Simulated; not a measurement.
```
CELL_PARAMETERS angstrom
      3.66995     0.00000     0.00000
      0.00000     5.79656     0.00000
      0.00000     0.00000    20.99667
ATOMIC_POSITIONS crystal
  Zn 0.00000 0.00883 0.00266
  O  0.00000 0.36889 0.00823
  Zn 0.50000 0.50535 0.04095
  O  0.50000 0.86820 0.03532
  Zn 0.50000 0.99980 0.12428
  O  0.50000 0.36716 0.12894
  Zn 0.00000 0.49975 0.16139
  O  0.00000 0.86690 0.15716
  Zn 0.00000 0.99929 0.24602
  O  0.00000 0.36655 0.25008
  Zn 0.50000 0.49931 0.28259
  O  0.50000 0.86650 0.27864
  Zn 0.50000 0.99921 0.36746
  O  0.50000 0.36644 0.37138
  Zn 0.00000 0.49921 0.40393
  O  0.00000 0.86644 0.40002
  Zn 0.00000 0.99931 0.48880
  O  0.00000 0.36650 0.49275
  Zn 0.50000 0.49929 0.52538
  O  0.50000 0.86655 0.52131
  Zn 0.50000 0.99975 0.61001
  O  0.50000 0.36690 0.61423
  Zn 0.00000 0.49980 0.64711
  O  0.00000 0.86716 0.64246
  Zn 0.00000 0.00535 0.73045
  O  0.00000 0.36820 0.73608
  Zn 0.50000 0.50883 0.76873
  O  0.50000 0.86889 0.76317
  Cd 0.50000 0.01917 0.86226
  O  0.50000 0.40664 0.85903
  Cd 0.00000 0.51917 0.90914
  O  0.00000 0.90664 0.91236
```

All values below come from PBE (plane waves to 420 eV, PAW). Spin–orbit coupling is left out; PBE gaps are too small against experiment. Its k-point mesh 9×5×2, Fermi–Dirac width 0.01 eV.

Problem. This cell holds two materials in layers. Name them, and give its gap.

Solution. A (10-10) superlattice of 7 layers of ZnO and 1 of CdO (both in the wurtzite type), in-plane lattice that of CdO; the cell holds Zn14O16Cd2 (CdO held in this type, which need not be the stable form).
* **strain of bulk ZnO held on this lattice, in plane and along the normal**: +11.91 and +9.50 %, then -10.28 %
* **PBE gap of the superlattice over the mesh and listed points off it**: 0.12 eV
